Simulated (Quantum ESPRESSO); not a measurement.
Output of a Quantum ESPRESSO run (abridged):

```
     G-vector sticks info
     --------------------
     sticks:   dense  smooth     PW     G-vecs:    dense   smooth      PW
     Sum        1945    1555    433               114677    81985   12161

     bravais-lattice index     =            4
     lattice parameter (alat)  =      11.8885  a.u.
     unit-cell volume          =    2399.9374 (a.u.)^3
     number of atoms/cell      =           16
     number of atomic types    =            3
     number of electrons       =       156.00
     number of Kohn-Sham states=           94
     kinetic-energy cutoff     =      40.0000  Ry
     charge density cutoff     =     200.0000  Ry
     scf convergence threshold =      1.0E-09
     mixing beta               =       0.3000
     number of iterations used =            8  plain     mixing
     Exchange-correlation= SLA  PZ   NOGX NOGC
                           (   1   1   0   0   0   0   0)

     crystal axes: (cart. coord. in units of alat)
               a(1) = (   1.000000   0.000000   0.000000 )
               a(2) = (  -0.500000   0.866025   0.000000 )
               a(3) = (   0.000000   0.000000   1.649249 )

     reciprocal axes: (cart. coord. in units 2 pi/alat)
               b(1) = (  1.000000  0.577350 -0.000000 )
               b(2) = (  0.000000  1.154701  0.000000 )
               b(3) = (  0.000000 -0.000000  0.606336 )

     ./mg_lda_v1.4.uspp.F.UPF
     Pseudo is Ultrasoft, Zval = 10.0
     Using radial grid of  821 points,  7 beta functions with:
     Q(r) pseudized with  8 coefficients,  rinner =    1.200   1.200   1.200
                                                       1.200   1.200

     ./cd_lda_v1.uspp.F.UPF
     Pseudo is Ultrasoft + core correction, Zval = 12.0
     Using radial grid of  889 points,  6 beta functions with:
     Q(r) pseudized with  6 coefficients,  rinner =    1.000   1.000   1.000
                                                       1.000   1.000

   [... lines left out ...]
        k(    3) = (   0.0000000   0.1924501   0.0000000), wk =   0.1111111
        k(    4) = (   0.0000000   0.1924501   0.2021122), wk =   0.2222222
        k(    5) = (   0.0000000   0.3849002   0.0000000), wk =   0.1111111
        k(    6) = (   0.0000000   0.3849002   0.2021122), wk =   0.2222222
        k(    7) = (   0.0000000  -0.5773503   0.0000000), wk =   0.0555556
        k(    8) = (   0.0000000  -0.5773503   0.2021122), wk =   0.1111111
        k(    9) = (   0.1666667   0.2886751   0.0000000), wk =   0.1111111
        k(   10) = (   0.1666667   0.2886751   0.2021122), wk =   0.2222222
        k(   11) = (   0.1666667   0.4811252   0.0000000), wk =   0.2222222
        k(   12) = (   0.1666667   0.4811252   0.2021122), wk =   0.4444444
        k(   13) = (   0.3333333   0.5773503   0.0000000), wk =   0.0370370
        k(   14) = (   0.3333333   0.5773503   0.2021122), wk =   0.0740741

     Dense  grid:   114677 G-vectors     FFT dimensions: (  54,  54,  90)

     Smooth grid:    81985 G-vectors     FFT dimensions: (  48,  48,  80)

     Initial potential from superposition of free atoms

     starting charge     151.2965, renormalised to     156.0000

     negative rho (up, down):  2.069E-02 0.000E+00
     Self-consistent Calculation

     iteration #  1     ecut=    40.00 Ry     beta= 0.30
     Davidson diagonalization with overlap
     ethr =  1.00E-02,  avg # of iterations =  6.6

     negative rho (up, down):  2.043E-02 0.000E+00

     total energy              =   -1875.16785436 Ry
     estimated scf accuracy    <       2.54602087 Ry

     iteration #  2     ecut=    40.00 Ry     beta= 0.30
     Davidson diagonalization with overlap
     ethr =  1.63E-03,  avg # of iterations =  2.0

     negative rho (up, down):  2.028E-02 0.000E+00

     total energy              =   -1874.97081960 Ry
     estimated scf accuracy    <       0.81450563 Ry

     iteration #  3     ecut=    40.00 Ry     beta= 0.30
     Davidson diagonalization with overlap
     ethr =  5.22E-04,  avg # of iterations =  3.5

     negative rho (up, down):  2.033E-02 0.000E+00

     total energy              =   -1874.89445097 Ry
     estimated scf accuracy    <       1.21530045 Ry

   [... 8 blocks of this kind left out ...]

     iteration # 12     ecut=    40.00 Ry     beta= 0.30
     Davidson diagonalization with overlap
     ethr =  1.38E-11,  avg # of iterations =  3.0

     negative rho (up, down):  2.054E-02 0.000E+00

     total energy              =   -1875.00641952 Ry
     estimated scf accuracy    <          2.2E-09 Ry

     iteration # 13     ecut=    40.00 Ry     beta= 0.30
     Davidson diagonalization with overlap
     ethr =  1.39E-12,  avg # of iterations =  4.4

     negative rho (up, down):  2.054E-02 0.000E+00
     End of self-consistent calculation

          k = 0.0000 0.0000 0.0000 ( 10197 PWs)   bands (ev):

   -69.5696 -69.5694 -69.5675 -69.5675 -69.5675 -69.5675 -69.5649 -69.5631
   -69.5631 -69.5616 -69.5597 -69.5597 -69.3916 -69.3916 -37.0194 -37.0190
   -37.0157 -37.0129 -37.0125 -37.0125 -37.0099 -37.0099 -37.0090 -37.0082
   -37.0082 -37.0069 -37.0069 -37.0028 -37.0021 -37.0021 -37.0002 -36.9965
   -36.9965 -36.9965 -36.9943 -36.9943 -36.9942 -36.9927 -36.9927 -36.9909
   -36.9909 -36.9909 -36.9904 -36.9904 -36.9904 -36.9847 -36.9836 -36.9836
   -36.9830 -36.9830 -36.8293 -36.8290 -36.8261 -36.8261 -36.8260 -36.8260
    -2.9215  -2.9041  -2.9041  -2.8788  -2.8788  -2.3034  -0.8538   0.0457
     1.6751   3.0462   3.0462   3.5679   3.6998   3.7727   3.7727   3.8442
     4.2187   4.2187   4.3703   4.3927   4.7371   4.7371   4.7640   5.3670
     5.4900   5.4900   5.5080   5.5080   7.3583   8.2084   8.5263   8.5263
     8.5477   8.5477   8.7951   9.0723   9.0723   9.2549

          k = 0.0000 0.0000 0.2021 ( 10216 PWs)   bands (ev):

   -69.5696 -69.5695 -69.5675 -69.5675 -69.5675 -69.5675 -69.5649 -69.5631
   -69.5631 -69.5616 -69.5597 -69.5597 -69.3916 -69.3916 -37.0194 -37.0192
   -37.0148 -37.0129 -37.0121 -37.0121 -37.0105 -37.0105 -37.0088 -37.0085
   -37.0085 -37.0066 -37.0066 -37.0061 -37.0008 -37.0008 -36.9978 -36.9978
   -36.9970 -36.9961 -36.9948 -36.9944 -36.9944 -36.9927 -36.9927 -36.9917
   -36.9910 -36.9910 -36.9901 -36.9901 -36.9900 -36.9848 -36.9836 -36.9836
   -36.9830 -36.9830 -36.8292 -36.8291 -36.8260 -36.8260 -36.8260 -36.8260
    -2.9194  -2.9041  -2.9041  -2.8789  -2.8789  -2.2699  -1.1016   0.5444
     1.6063   2.6950   3.1068   3.1068   3.4764   3.8424   3.9018   3.9018
     3.9756   3.9756   4.2508   4.3345   4.3345   4.9392   6.0026   6.0401
     6.0401   6.0970   6.2267   6.2426   6.2426   7.2515   7.2515   7.3841
     7.4689   7.4689   8.1502   9.7600  10.5084  10.5084

   [... 12 blocks of this kind left out ...]

     the Fermi energy is     5.8318 ev

!    total energy              =   -1875.00641952 Ry
     estimated scf accuracy    <          9.2E-11 Ry
   [... lines left out ...]
     atom    5 type  1   force =    -0.00000000    0.00075556   -0.00000000
     atom    6 type  1   force =     0.00065433   -0.00037778    0.00000000
     atom    7 type  1   force =    -0.00089031    0.00051402   -0.00397190
     atom    8 type  1   force =     0.00089031    0.00051402    0.00397190
     atom    9 type  1   force =    -0.00000000   -0.00102804   -0.00397190
     atom   10 type  1   force =    -0.00089031    0.00051402    0.00397190
     atom   11 type  1   force =     0.00089031    0.00051402   -0.00397190
     atom   12 type  1   force =     0.00000000   -0.00102804    0.00397190
     atom   13 type  1   force =     0.00000000    0.00000000   -0.00200946
     atom   14 type  1   force =     0.00000000    0.00000000    0.00200946
     atom   15 type  2   force =     0.00000000    0.00000000    0.00000000
     atom   16 type  3   force =     0.00000000    0.00000000    0.00000000

     Total force =     0.010771     Total SCF correction =     0.000021

     negative rho (up, down):  2.054E-02 0.000E+00
          total   stress  (Ry/bohr**3)                   (kbar)     P=      -30.49
  -0.00018282   0.00000000  -0.00000000          -26.89        0.00       -0.00
   0.00000000  -0.00018282  -0.00000000            0.00      -26.89       -0.00
  -0.00000000  -0.00000000  -0.00025612           -0.00       -0.00      -37.68

   JOB DONE.
```

Q: What input produced this log?

A: Other spellings and defaults could give the same log, and not every line can be read from it. The input that was run (DFT, LDA (PZ), plane waves, GBRV 1.5 ultrasoft (LDA) pseudopotentials):

```fortran
&CONTROL
  calculation = 'scf'
  prefix = 'scf'
  outdir = './work'
  pseudo_dir = './'
  tprnfor = .true.
  tstress = .true.
/
&SYSTEM
  ibrav = 4
  A = 6.291131925
  C = 10.375645000
  nat = 16
  ntyp = 3
  ecutwfc = 40
  ecutrho = 200
  occupations = 'smearing'
  smearing = 'fd'
  degauss = 0.0036749
/
&ELECTRONS
  conv_thr = 1.0d-9
  mixing_beta = 0.3
/
ATOMIC_SPECIES
Mg    24.3050  mg_lda_v1.4.uspp.F.UPF
Cd   112.4140  cd_lda_v1.uspp.F.UPF
Si    28.0850  si_lda_v1.uspp.F.UPF
ATOMIC_POSITIONS {angstrom}
Mg    4.713536227    2.721361410    0.000000000
Mg    3.145565962    0.005557246    0.000000000
Mg    1.577595697    2.721361410    0.000000000
Mg   -1.571697761    2.724766585    5.187822500
Mg    0.000000000    5.447026961    5.187822500
Mg    1.571697761    2.724766585    5.187822500
Mg   -1.585585435    4.547624888    2.581667989
Mg    1.585585435    4.547624888    7.793977011
Mg    0.000000000    1.801310355    2.581667989
Mg   -1.585585435    4.547624888    7.793977011
Mg    1.585585435    4.547624888    2.581667989
Mg    0.000000000    1.801310355    7.793977011
Mg    3.145565962    1.816093355    2.606362024
Mg    3.145565962    1.816093355    7.769282976
Cd    0.000000000    0.000000000    5.187822500
Si    0.000000000    0.000000000    0.000000000
K_POINTS {automatic}
6 6 3  0 0 0
```

The starting cell comes from a database of computed structures (which also holds hypothetical and non-ambient phases and stackings), without a prior relaxation at this level. Its lattice was rescaled by a random factor within 2.5 % of one. With a pressure of about -3 GPa the cell is away from its equilibrium volume at this level.
